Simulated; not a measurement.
A geometry from early in the relaxation of a constructed model of the (110) surface of bcc Ta, a layer of Mn in place of the third plane (bottom of the slab: a bare face, its two planes held).

```yaml
crystal:
  lattice:
    - [2.87436, 0.00000, 0.00000]
    - [-0.95812, 2.70998, 0.00000]
    - [0.00000, 0.00000, 27.50000]
  atoms:
    - { symbol: Ta, position: [0.50000, 0.50000, 0.29341] }
    - { symbol: Ta, position: [0.00000, 0.00000, 0.37875] }
    - { symbol: Ta, position: [0.50000, 0.50000, 0.46409] }
    - { symbol: Mn, position: [0.00000, 0.00000, 0.54267] }
    - { symbol: Ta, position: [0.50000, 0.50000, 0.62125] }
    - { symbol: Ta, position: [0.00000, 0.00000, 0.70659] }
```

Model: 6-atom slab, 11.4 Å thick at the start, 14x14x1 mesh, Fermi-Dirac 0.1 eV, dipole correction, one frame; held to the start's symmetry, so lower structures may exist; spin-polarised, no spin-orbit, no U.

Q: Which of the free atoms feel forces over three tenths of the largest in PBE, and what are they? Held atoms (counted from 1): 1, 2.

A: 

| atom | Fx (eV/Å) | Fy | Fz |
|---|---|---|---|
| Ta3 | 0.00 | 0.00 | 0.68 |
| Ta6 | 0.00 | 0.00 | -0.58 |
| Ta5 | 0.00 | 0.00 | -0.27 |
